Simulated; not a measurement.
A working input for CrAsRh (P-62m, 9 atoms in the cell) (DFT, r2SCAN, plane waves, default PAW files made with PBE):

Input:
```yaml
crystal:
  lattice:
    - [6.391661, 0.000000, 0.000000]
    - [-3.195830, 5.535340, 0.000000]
    - [0.000000, 0.000000, 3.722462]
  atoms:
    - { symbol: Rh, position: [0.261000, 0.000000, 0.000000] }
    - { symbol: Rh, position: [0.739000, 0.739000, 0.000000] }
    - { symbol: Rh, position: [0.000000, 0.261000, 0.000000] }
    - { symbol: Cr, position: [0.588000, 0.000000, 0.500000], spin: 3.0 }
    - { symbol: Cr, position: [0.412000, 0.412000, 0.500000], spin: 3.0 }
    - { symbol: Cr, position: [0.000000, 0.588000, 0.500000], spin: 3.0 }
    - { symbol: As, position: [0.000000, 0.000000, 0.500000] }
    - { symbol: As, position: [0.333333, 0.666667, 0.000000] }
    - { symbol: As, position: [0.666667, 0.333333, 0.000000] }
basis:
  ecutwfc: 36.7 Ry
kpoints:
  mp_grid: { grid: [4, 4, 6] }
hamiltonian:
  xc: r2scan
  pseudopotentials: { kind: paw }
magnetization:
  spin_polarized: true
scf:
  occupations: { method: methfessel_paxton, width: 0.01 Ry }
output:
  forces: true
  eigenvalues: true
  stress: true
```

The run converged in 19 iterations: free energy E − TS (on the zero of these files) -43991.3902 eV; Fermi level (on the code's own zero) 17.75 eV; pressure 4.69 GPa; largest force (vector length) 1.063 eV/Å; size of the cell's spin moment 11.42 μB. Each of these slips is then made, one at a time:

(1)
```diff
+  max_iter: 4
```

(2)
```diff
+  max_iter: 40
+  convergence: { dr2_threshold: 1.0e-22 eV }
```

**Question.** What happens in each case?

**Answer.** 
(1) An iteration limit that is too low. The run ended unconverged after 4 iterations.
```
did not converge after 4 iterations: onsite_residual = 2.51e-1 (threshold 1.00e-7), under the density mixer `broyden`, which `scf.mixing.algorithm: auto` chose by the deck's other keys (type `scf.mixing.algorithm: broyden` to keep it); raise `scf.max_iter`, which need not help a stalled SCF, or adjust the mixing (`scf.mixing`) or, under a smearing, [...]
```

(2) A threshold far tighter than needed, beside a limit on iterations. The run ended unconverged after 40 iterations.
```
did not converge after 40 iterations: onsite_residual = 5.69e-20 (threshold 1.00e-22), under the density mixer `broyden`, which `scf.mixing.algorithm: auto` chose by the deck's other keys (type `scf.mixing.algorithm: broyden` to keep it); raise `scf.max_iter`, which need not help a stalled SCF, or adjust the mixing (`scf.mixing`) or, under a smeari [...]
```

The starting cell comes from a database of published, mostly measured structures (it also holds non-ambient and calculated ones), without a prior relaxation at this level. Its lattice was rescaled by a random factor within 2.5 % of one. The magnetic order is the one reached from the typed start; others were not searched systematically. The program warned that, by what it read of turns of the moments, another magnetic order lies lower. In the base run, with a pressure of about 5 GPa the cell is away from its equilibrium volume at this level. In the base run, forces exceed 1 eV/Å. The program's pressure includes its estimate of the finite-basis (Pulay) stress. The cutoff lies below the one recommended for these files.

Left out of this page: 2 runs of the series with a known weakness of the program; 1 run of the series unsound by tests on forces, stress, charge or solver warnings.
